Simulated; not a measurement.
The parent structure is ZnS in the zinc blende structure (space group F-43m, No. 216; a = 5.443 Å). Axes: x, y, z lie along the cube axes.

The values are results of PBE (plane waves to 420 eV, PAW, no SOC), not measurements.

The change: the cell is compressed by 1.70 % along y with no lateral relaxation, atoms relaxed at fixed cell.

Q: Predict the stress tensor and what it implies for the stiffness.

A: Stress of the strained cell less that of the base (GPa, compression positive):
```
   1.01    0.00    0.00
   0.00    1.68    0.00
   0.00    0.00    1.01
```

Then −Δσ_ii/ε with ε = -0.0170 gives secant stiffness values (nonlinear terms included at this strain): C22 ≈ 99 GPa, C12 ≈ 59 GPa and C23 ≈ 59 GPa.

Whether these cells are dynamically stable was not tested.

The program is an electronic-structure code.
